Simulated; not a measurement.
Migration barriers of interstitials in oxides: PBE bands (plane waves to 420 eV, PAW, climbing-image NEB) beside the CHGNet universal potential on its own band (it has no charge state). Forward barriers of single hops from the lowest site run (but for Ti in rutile TiO2, whose end relaxed to a slightly lower energy than its start), static nuclei, no finite-size correction. The rows are a random draw from the bands that converged and passed our checks of state and shape. Saddle orders were checked for a part of the study's bands only and are not shown. Charge states are imposed. Spin-orbit coupling is left out.

```json
[
 {"Defect": "interstitial F in rutile SnO2, charge -1", "Route": "F moves farthest", "Hop (Å), direction in the unit cell": "1.50 along (0.00, 0.00, -0.46)", "End over start, densest mesh run (eV)": "0.00", "Cell and PBE mesh": "72 sites, one k-point at (0.250, 0.250, 0.250)", "CHGNet k-points": "none", "PBE (eV)": "0.09", "CHGNet (eV)": "0.13"},
 {"Defect": "interstitial La in monoclinic HfO2, charge +3", "Route": "La moves farthest", "Hop (Å), direction in the unit cell": "1.22 along (0.22, -0.06, 0.11)", "End over start, densest mesh run (eV)": "0.00", "Cell and PBE mesh": "96 sites, Γ", "CHGNet k-points": "none", "PBE (eV)": "0.43", "CHGNet (eV)": "0.26"},
 {"Defect": "interstitial Li in spinel ZnGa2O4, charge +1", "Route": "Li moves farthest", "Hop (Å), direction in the unit cell": "2.53 along (-0.21, 0.00, -0.21)", "End over start, densest mesh run (eV)": "0.00", "Cell and PBE mesh": "56 sites, Γ", "CHGNet k-points": "none", "PBE (eV)": "0.32", "CHGNet (eV)": "0.29"},
 {"Defect": "interstitial Ti in rutile TiO2, charge +4", "Route": "Ti moves farthest", "Hop (Å), direction in the unit cell": "1.07 along (0.00, 0.00, -0.36)", "End over start, densest mesh run (eV)": "-0.06", "Cell and PBE mesh": "72 sites, one k-point at (0.250, 0.250, 0.250)", "CHGNet k-points": "none", "PBE (eV)": "0.17", "CHGNet (eV)": "___"},
 {"Defect": "interstitial Li in tetragonal SrTiO3, charge +1", "Route": "Li moves farthest", "Hop (Å), direction in the unit cell": "2.76 along (0.26, -0.24, 0.24)", "End over start, densest mesh run (eV)": "0.09", "Cell and PBE mesh": "80 sites, one k-point at (0.250, 0.250, 0.250)", "CHGNet k-points": "none", "PBE (eV)": "0.52", "CHGNet (eV)": "0.57"},
 {"Defect": "interstitial Sc in monoclinic HfO2, charge +3", "Route": "Sc moves farthest", "Hop (Å), direction in the unit cell": "1.45 along (-0.25, 0.09, -0.13)", "End over start, densest mesh run (eV)": "0.00", "Cell and PBE mesh": "96 sites, Γ", "CHGNet k-points": "none", "PBE (eV)": "0.33", "CHGNet (eV)": "0.23"},
 {"Defect": "interstitial Al in corundum, charge +3", "Route": "Al moves farthest", "Hop (Å), direction in the unit cell": "1.13 along (0.00, 0.00, -0.09)", "End over start, densest mesh run (eV)": "0.96", "Cell and PBE mesh": "120 sites, Γ", "CHGNet k-points": "none", "PBE (eV)": "0.99", "CHGNet (eV)": "0.69"},
 {"Defect": "interstitial Li in corundum, charge +1", "Route": "Li moves farthest", "Hop (Å), direction in the unit cell": "3.53 along (-0.33, 0.33, -0.17)", "End over start, densest mesh run (eV)": "0.00", "Cell and PBE mesh": "120 sites, Γ", "CHGNet k-points": "none", "PBE (eV)": "2.40", "CHGNet (eV)": "___"}
]
```

Problem. Some entries are withheld; supply them.

Solution. 
- interstitial Li in corundum, charge +1, CHGNet (eV): 2.23
- interstitial Ti in rutile TiO2, charge +4, CHGNet (eV): 0.28
